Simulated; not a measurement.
Consider this model of amorphous IGZO (In6Ga12Zn9O35). The frame is taken from the quench, at a set temperature of 300 K (mean kinetic temperature of the stretch 314 K), run with the CHGNet potential and a short-range wall. O atoms were pushed apart under 1.9 Å during the dynamics, to hinder bonds among them. The volume is set by the preparation, not predicted. It is a model cell: composition and starting density were chosen by hand, and all elements were melted together. Formal charges leave 2 electrons over. The stretch lasted under a few ps.

```
Ga12In6Zn9O35
1.0
    9.15959     0.00000     0.00000
    0.00000     9.15959     0.00000
    0.00000     0.00000     9.15959
In Ga Zn O
6 12 9 35
Direct
  0.41648   0.47742   0.21314
  0.59971   0.69656   0.84382
  0.92378   0.04193   0.24451
  0.96162   0.27957   0.91384
  0.62280   0.06333   0.96500
  0.74210   0.75501   0.14163
  0.01488   0.65665   0.99478
  0.24691   0.46866   0.55073
  0.90554   0.86526   0.52533
  0.61660   0.98880   0.60257
  0.92771   0.29507   0.52467
  0.23657   0.81958   0.70766
  0.72084   0.34909   0.15508
  0.41408   0.75092   0.45385
  0.51333   0.04694   0.26466
  0.35013   0.16756   0.71367
  0.70843   0.57439   0.45556
  0.25242   0.14124   0.04844
  0.93479   0.59125   0.70543
  0.94237   0.92704   0.87483
  0.53624   0.30605   0.45490
  0.06819   0.38882   0.24607
  0.35632   0.77050   0.05334
  0.20444   0.06811   0.41053
  0.67997   0.33683   0.73714
  0.26767   0.45743   0.91241
  0.12130   0.71241   0.33222
  0.05696   0.90238   0.37412
  0.54644   0.18225   0.63932
  0.80977   0.63971   0.94656
  0.04249   0.58420   0.17727
  0.65480   0.53407   0.19998
  0.00728   0.81065   0.68623
  0.23408   0.68820   0.54402
  0.86965   0.24515   0.71162
  0.91616   0.27311   0.13939
  0.32982   0.71059   0.26088
  0.68762   0.29279   0.95962
  0.55959   0.25753   0.24838
  0.51517   0.92859   0.43350
  0.50174   0.56741   0.46600
  0.44139   0.56924   0.99514
  0.39216   0.11051   0.91127
  0.08830   0.10053   0.94679
  0.72755   0.55342   0.68065
  0.80089   0.73492   0.38876
  0.31083   0.34897   0.40357
  0.79174   0.02960   0.49377
  0.94807   0.86111   0.07655
  0.20749   0.74376   0.89784
  0.22973   0.34592   0.10266
  0.47543   0.81837   0.68062
  0.55552   0.84156   0.01771
  0.23752   0.02102   0.62655
  0.06148   0.48358   0.86491
  0.75285   0.36809   0.43659
  0.73427   0.95883   0.77416
  0.31653   0.05604   0.22137
  0.02681   0.20089   0.37369
  0.70021   0.00362   0.18004
  0.31239   0.37135   0.71735
  0.03839   0.45932   0.54418
```

Method: PBE, scalar-relativistic without spin-orbit coupling (plane waves to 420 eV, PAW). Sampling: the zone centre alone; Fermi-Dirac width 0.02 eV; no spin polarisation.

Q: What static pressure (without the ions' kinetic part) does the frame have on this sampling and cutoff?

A: 1.84 GPa

Q: Give the forces on the atoms.

A: 
| atom | Fx | Fy | Fz |
|---|---|---|---|
| In1 | -0.12 | 0.09 | 0.15 |
| In2 | 0.22 | -0.93 | -1.36 |
| In3 | -0.85 | 0.32 | -0.50 |
| In4 | -0.53 | 1.04 | -0.34 |
| In5 | -0.02 | 0.08 | -1.76 |
| In6 | -0.05 | -0.70 | 1.06 |
| Ga7 | 0.56 | -0.12 | -0.57 |
| Ga8 | -0.65 | 0.18 | 0.39 |
| Ga9 | -0.39 | 0.99 | -1.56 |
| Ga10 | 1.05 | -0.41 | 0.62 |
| Ga11 | -1.06 | -0.92 | 0.10 |
| Ga12 | 0.08 | 0.67 | 0.27 |
| Ga13 | 0.63 | 0.27 | 0.19 |
| Ga14 | 0.65 | -0.30 | 0.25 |
| Ga15 | 0.88 | 0.32 | 0.50 |
| Ga16 | -0.19 | 0.14 | 0.68 |
| Ga17 | -0.63 | -1.64 | 0.50 |
| Ga18 | 0.06 | 1.08 | 0.91 |
| Zn19 | 0.71 | -0.57 | 0.16 |
| Zn20 | -0.07 | 0.53 | -0.89 |
| Zn21 | -0.13 | 0.36 | 0.41 |
| Zn22 | 0.27 | -0.67 | 0.07 |
| Zn23 | -0.33 | -0.34 | 0.01 |
| Zn24 | -0.17 | 0.21 | 0.54 |
| Zn25 | 0.02 | 0.53 | 0.39 |
| Zn26 | 0.87 | 0.59 | -0.01 |
| Zn27 | -0.05 | -0.64 | -0.93 |
| O28 | -0.22 | 0.32 | 0.81 |
| O29 | -0.63 | 0.33 | -0.18 |
| O30 | 0.24 | 0.37 | -0.02 |
| O31 | 0.18 | 0.30 | 1.46 |
| O32 | 0.22 | 0.68 | 0.72 |
| O33 | -0.08 | -0.52 | 1.16 |
| O34 | 0.22 | -0.71 | -0.25 |
| O35 | 0.33 | -0.08 | -0.17 |
| O36 | -1.40 | 0.11 | -0.10 |
| O37 | 0.29 | -0.14 | 0.07 |
| O38 | -0.02 | -0.70 | -1.01 |
| O39 | -0.78 | -0.91 | -0.39 |
| O40 | -0.76 | 0.48 | -1.34 |
| O41 | 0.56 | -0.21 | -0.25 |
| O42 | -0.64 | -0.57 | -0.93 |
| O43 | 1.11 | -0.01 | -0.85 |
| O44 | -0.71 | -1.10 | -0.60 |
| O45 | -0.73 | 0.11 | -0.56 |
| O46 | 0.54 | 0.36 | 0.21 |
| O47 | 0.65 | 0.07 | -0.36 |
| O48 | 0.51 | -0.30 | -0.29 |
| O49 | -0.19 | 0.06 | 0.16 |
| O50 | -0.48 | 0.57 | 0.26 |
| O51 | 0.90 | -0.58 | -0.61 |
| O52 | -0.58 | -0.21 | 0.23 |
| O53 | -0.34 | 0.17 | 0.15 |
| O54 | 0.22 | 0.25 | -0.18 |
| O55 | -0.98 | 0.83 | 0.25 |
| O56 | 0.02 | 0.54 | 0.13 |
| O57 | -0.15 | -0.32 | 1.80 |
| O58 | -0.19 | -0.66 | 0.15 |
| O59 | 1.28 | 0.26 | 0.78 |
| O60 | 0.07 | 0.15 | 0.25 |
| O61 | 0.21 | -0.52 | 0.30 |
| O62 | 0.59 | 1.43 | -0.02 |
(forces in eV/Å)
